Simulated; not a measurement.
Consider Ir in the fcc (Cu type) structure (space group Fm-3m, No. 225; a = 3.8716 Å; relaxed with 0.1 eV smearing). Axes: x, y, z lie along the cube axes.

The values are results of PBE (PAW, no spin-orbit coupling), not measurements.

Before the change:

The shortest interatomic distance comes out as 2.738 Å.

The change: the cell is compressed by 2.00 % along z with no lateral relaxation, atoms relaxed at fixed cell.

Problem. Estimate the effect on the shortest interatomic distance, stress and energy relative to the base.

Solution. The shortest interatomic distance drops by 0.0272 Å to 2.710 Å; the stress (xx, yy, zz, yz, xz, xy; compression positive) comes out as (5.0, 5.0, 12.4, 0.0, 0.0, 0.0) GPa; the energy increases by 11 meV/atom.

The cells carry an imposed strain or load. No phonon test of stability was made. All final runs are without spin polarisation.
